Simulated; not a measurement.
Checking a run of the unnamed code on Tc (P6_3/mmc, 4 atoms in the cell). The aim is a self-consistent single point with DFT, PBE, plane waves, PAW files.

Cell that was meant: a = 2.7005 Å, b = 2.7005 Å, c = 8.6452 Å, α = 90.00°, β = 90.00°, γ = 120.00°.

Part of the input:

Unnamed-code input:
```yaml
    - { symbol: Tc, position_ang: [-0.00000168, 1.55911278, 2.16128775] }
    - { symbol: Tc, position_ang: [1.35023168, 0.77955522, 6.48386325] }
kpoints:
  mp_grid: { grid: [1, 1, 1] }
hamiltonian:
  xc: pbe
  pseudopotentials: { paw: { folder: ./paw }, kind: paw }
```

The program printed (abridged):

```
   [... lines left out ...]
Bands: 36, of which v1, the nominal top of the filled ones, is band 30 counted from 1 (29 counted from 0)
Symmetry: 24 space group operations
Space group: P63/mmc (ITA 194), of the structure as read, at distance tolerance 3.8e-5 Å
k-points: 1
Initial density: superposition of atomic densities (chi_scale 0.1, normalization cell)
Initial wavefunctions: pseudopotential atomic-orbital guess
Eigensolver: davidson
Functional: x = pbe(κ = 0.804, μ = 0.2195149727645171), c = pbe(β = 0.06672455060314922)
SCF iter   1: F=—  HF=-21589.183104 eV  |F-HF|=—  |Δ(HF+E_count)|=         —  Δρ=1.78e-1  dr2=1.11e1  ethr=3.10e-3  ⟨swp⟩=5.0  Hψ=114  notcnv=0
all-band conjugate gradients solve this SCF's bands
preconditioner: auto → none
SCF iter   2: F=—  HF=-21587.917552 eV  |F-HF|=—  |Δ(HF+E_count)|=    1.27e0  S|Δr|=    0.00e0  Δρ=1.02e-1  dr2=8.93e0  ethr=3.10e-3  ⟨swp⟩=2.0  Hψ=74  notcnv=0  defer=1
   [... lines left out ...]
SCF iter  14: F=—  HF=-21587.214407 eV  |F-HF|=—  |Δ(HF+E_count)|=   7.71e-5  S|Δr|=    0.00e0  Δρ=8.64e-5  dr2=2.40e-6  ethr=2.66e-7  ⟨swp⟩=1.0  Hψ=35  notcnv=0  defer=1
SCF iter  15: F=—  HF=-21587.214385 eV  |F-HF|=—  |Δ(HF+E_count)|=   2.18e-5  S|Δr|=    0.00e0  Δρ=5.35e-5  dr2=6.15e-7  ethr=3.99e-9  ⟨swp⟩=2.0  Hψ=43  notcnv=0  defer=1
SCF iter  16: F=-21587.214385 eV  HF=-21587.214385 eV  |F-HF|=2.44e-8  |Δ(HF+E_count)|=   5.73e-8  S|Δr|=    0.00e0  Δρ=1.04e-5  dr2=4.00e-8  ethr=1.67e-10  ⟨swp⟩=5.0  Hψ=168  notcnv=0
SCF 1 converged in 16 iterations: F = -21587.214385 eV  dr2 = 4.00e-8
Stability not checked (fill_not_monotonic)
Free energy (F): -21587.214385 eV
Internal energy: -21587.131877 eV  (E = F + TS)
E sigma→0 (E₀):  -21587.193758 eV
Entropy (-TS):   -0.082508 eV (-20.627 meV/atom)
Fermi energy:    23.117139 eV
--- Forces (eV/Å), atoms counted from 1 ---
  atom   1  Tc    -0.00000000    -0.00000000    -0.00000000
   [... zero for the other atoms too ...]
--- Stress (GPa, compression-positive) ---
      119.291036       0.000000       0.000000
        0.000000     119.291036       0.000000
        0.000000       0.000000      76.294801
  P = ⅓ Tr σ = 104.9590 GPa (1049.590 kbar)
  The stress holds the Pulay correction. Without it, at fixed plane waves, as pw.x and ABINIT print it: P = 104.9022 GPa
```

**Question.** Is anything amiss in this input, and did it matter?

**Answer.** The run is not sound. The fault is a single k-point for a small metallic cell. One k-point cannot sample the Fermi surface of a small cell. To fix it, use a converged k-point mesh. The run converged in 16 iterations without an error; against the sound input the free energy rises by 1.18 eV/atom and the pressure goes from 19.04 to 105.0 GPa.

The sound input it was made from differs as follows (other fixes are possible):
```diff
-  mp_grid: { grid: [1, 1, 1] }
+  mp_grid: { grid: [9, 9, 3] }
```

With that input, the run converged in 7 iterations: free energy E − TS (on the zero of these files) -21591.9472 eV; Fermi level (on the code's own zero) 23.81 eV; pressure 19.04 GPa (DFT, PBE, plane waves, PAW files).

On the sound input: the starting cell comes from a database of computed structures (which also holds hypothetical and non-ambient phases and stackings), without a prior relaxation at this level. Its lattice was rescaled by a random factor within 2.5 % of one. Spin polarisation is off. With a pressure of about 19 GPa the cell is away from its equilibrium volume at this level. The unnamed code's pressure includes its estimate of the finite-basis (Pulay) stress.
